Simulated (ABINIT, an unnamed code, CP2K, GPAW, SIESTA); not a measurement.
**Code comparison for a (001) slab of ZrS2 (cut from a parent of space group no. 164; 6 atoms in the cell)**

Band-structure calculation.

```
CELL_PARAMETERS angstrom
      3.66000     0.00000     0.00000
     -1.83000     3.16965     0.00000
      0.00000     0.00000    18.73000
ATOMIC_POSITIONS crystal
  Zr 0.00000 0.00000 0.34463
  Zr 0.00000 0.00000 0.65537
  S  0.33333 0.66667 0.42232
  S  0.66667 0.33333 0.26695
  S  0.33333 0.66667 0.73305
  S  0.66667 0.33333 0.57768
```

Shared settings, as the unnamed code writes them: kpoints.mp_grid.grid = 5 5 1; scf.occupations.method = gaussian; scf.occupations.width = 0.0073 Ry. Potentials and cutoffs stand in the table.

```tsv
code	model	gap along the path (eV)	smallest direct gap (eV)	cutoff
SIESTA	GGA PBE, numerical atomic orbitals DZP, PseudoDojo PBE standard norm-conserving potentials (rewritten from UPF to PSML)	0.85	1.40	grid 400 Ry
GPAW	PBE, GPAW PAW datasets PBE (gpaw-data 1.0.1)	1.05	1.63	600 eV
ABINIT	PBE, PAW (JTH v2.0 PBE PAW)	1.05	1.64	21 Ha
CP2K	PBE, GPW, DZVP-MOLOPT-SR-GTH basis, GTH-PBE potentials (GTH_POTENTIALS)	1.05	1.61	grid 500 Ry
unnamed code	PBE, default PAW files	1.05	1.63	default
```

On the unnamed code's run: spin polarisation is off, though cut faces can carry moments; a gap of a slab can lie between surface states.

The spread over the programs that give each value: gap along the path within 0.20 eV; smallest direct gap within 0.24 eV.

SIESTA and CP2K use small atom-centred bases, whose incompleteness enters pressures, forces and empty levels differently from a plane-wave cutoff.

In the gap along the path, SIESTA stands apart from the plane-wave programs.

The starting cell has typed, rounded lattice constants, without a prior relaxation at this level. The slab is cut from that crystal, and its faces are unrelaxed.

Left out of this page: Quantum ESPRESSO and Elk (not drawn, or without a comparable value).

Keys are those of the unnamed code.
